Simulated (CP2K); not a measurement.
Worked example: self-consistent single point of a sheet of ZrSe2 (3 atoms in the cell) in CP2K.

Method: PW91, GPW, DZVP-MOLOPT-SR-GTH basis, GTH-PBE potentials (GTH_POTENTIALS) (CP2K).

```
CELL_PARAMETERS angstrom
      3.81260     0.00000     0.00000
     -1.90630     3.30181     0.00000
      0.00000     0.00000    17.09987
ATOMIC_POSITIONS crystal
  Zr 0.98777 0.98025 0.49824
  Se 0.34786 0.66934 0.59238
  Se 0.66437 0.35041 0.40938
```

Reference input (self-consistent single point, DFT PBE, GPW, DZVP-MOLOPT-SR-GTH basis, GTH-PBE potentials (GTH_POTENTIALS)): CUTOFF = 500 Ry; REL_CUTOFF = 50 Ry; SMEAR/METHOD = FERMI_DIRAC; ELECTRONIC_TEMPERATURE = 1160.45 K; KPOINTS/SCHEME = MONKHORST-PACK 7 7 1; XC_FUNCTIONAL = PBE; Zr/BASIS_SET = DZVP-MOLOPT-SR-GTH-q12; Zr/POTENTIAL = GTH-PBE-q12; Se/BASIS_SET = DZVP-MOLOPT-SR-GTH-q6; Se/POTENTIAL = GTH-PBE-q6; METHOD = GPW; EPS_DEFAULT = 1e-11. This run's input differs from it in these lines:

```diff
@@ -43,3 +43,7 @@
     &XC
-      &XC_FUNCTIONAL PBE
+      &XC_FUNCTIONAL
+        &GGA_X_PW91
+        &END GGA_X_PW91
+        &GGA_C_PW91
+        &END GGA_C_PW91
       &END XC_FUNCTIONAL
```

Output (repeated stretches shortened):

```
 SCF WAVEFUNCTION OPTIMIZATION

  Step     Update method      Time    Convergence         Total energy    Change
     1 NoMix/Diag. 0.20E+00      -     2.06661686       -66.3663952579 -6.64E+01
     2 Broy./Diag. 0.20E+00      -     0.02983195       -66.4528283316 -8.64E-02
     3 Broy./Diag. 0.20E+00      -     0.14415786       -66.2824074349  1.70E-01
     4 Broy./Diag. 0.20E+00      -     0.02031656       -66.0424231004  2.40E-01
     5 Broy./Diag. 0.20E+00      -     0.01468698       -66.0928190072 -5.04E-02
     6 Broy./Diag. 0.20E+00      -     0.00910185       -66.1070896576 -1.43E-02
   [... 18 lines left out ...]
    25 Broy./Diag. 0.20E+00      -     0.00000236       -66.1758281285  2.86E-05
    26 Broy./Diag. 0.20E+00      -     0.00000118       -66.1758282870 -1.59E-07
    27 Broy./Diag. 0.20E+00      -     0.00000142       -66.1758488369 -2.05E-05
    28 Broy./Diag. 0.20E+00      -     0.00000069       -66.1758581310 -9.29E-06
  *** SCF run converged in    28 steps ***

  Overlap energy of the core charge distribution:               0.00000000004464
  Self energy of the core charge distribution:               -126.25418965999854
  Core Hamiltonian energy:                                     28.01990817460055
  Hartree energy:                                              42.20190234530960
  Exchange-correlation energy:                                -10.14334019080223
  Electronic entropic energy:                                  -0.00013880007472
  Fermi energy:                                                -0.05762045783559

  Total energy:                                               -66.17585813104826
  Total energy (extrapolated to T->0):                        -66.17578873101090

   [... lines left out ...]

 STRESS| Analytical stress tensor [bar]
 STRESS|                        x                   y                   z
 STRESS|      x       -1.04202853333E+03   1.94859620870E+03  -6.04864930910E+03
 STRESS|      y        1.94859620870E+03   3.84200698058E+03   5.39853526114E+03
 STRESS|      z       -6.04864930910E+03   5.39853526114E+03   5.01491638372E+03
 STRESS| 1/3 Trace                                             2.60496494366E+03
```

The run converged in 28 iterations. Against the reference run the largest force hardly changes (0.764 to 0.757 eV/Å) and the gap on the mesh hardly changes (0.664 to 0.659 eV).

The starting cell was generated: these elements placed on a structure prototype, without a prior relaxation; it need not be a known phase or ordering of this composition. Its atoms were displaced at random. Values carry the incompleteness of an atom-centred basis. The potentials were made for another functional than the one used.

Cost on one core of a shared machine: roughly 30 s.
